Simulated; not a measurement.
Consider a (111) superlattice of 4 double layers of GaP and 5 of InP (both in the zinc blende type), in-plane lattice that of GaP; the cell holds Ga4P9In5. Offsets are the edge of InP less that of GaP.

Methods: PBE (plane waves to 420 eV, PAW); r2SCAN (plane waves to 500 eV, PAW); HSE06 (plane waves to 420 eV, PAW); HSE06 with spin-orbit coupling (plane waves to 420 eV, PAW). Geometries and values that name no level are of the first. Values not marked SOC have no spin–orbit coupling; PBE gaps are too small against experiment. Its k-point mesh 9×9×1, Fermi–Dirac width 0.01 eV. HSE06 ran on meshes of its own (6×6×1, 6×6×2); its edges and gaps are taken over the mesh and over extra points off it, mostly where PBE has its edges.

Q: Predict its period, gap and band alignment.

A: The period comes out as 30.73 Å and the in-plane lattice vector is 3.894 Å. The strain of bulk InP held on this lattice, in plane and along the normal is -7.61 %, then +4.71 %, the PBE gap of the superlattice over the mesh and listed points off it comes out as 0.45 eV and the slope of the mean potential energy in GaP is +1.1 MV/cm × e. The slope of the mean potential energy in InP is -0.8 MV/cm × e and the HSE06 gap of the superlattice over the mesh and listed points off it is 1.21 eV. The r2SCAN gap of the superlattice over the mesh and listed points off it is 0.85 eV, the HSE06+SOC gap of the superlattice over the mesh and listed points off it is 1.17 eV and the valence offset, InP less GaP (PBE) comes out as +0.68 eV. The conduction offset, InP less GaP (PBE) is -0.79 eV. The alignment (PBE) is type I (straddling) and the valence offset, InP less GaP (HSE06 edges on the PBE line-up) comes out as +0.72 eV. The conduction offset, InP less GaP (HSE06 edges on the PBE line-up) comes out as -0.80 eV and the alignment (HSE06 edges on the PBE line-up) comes out as type I (straddling).
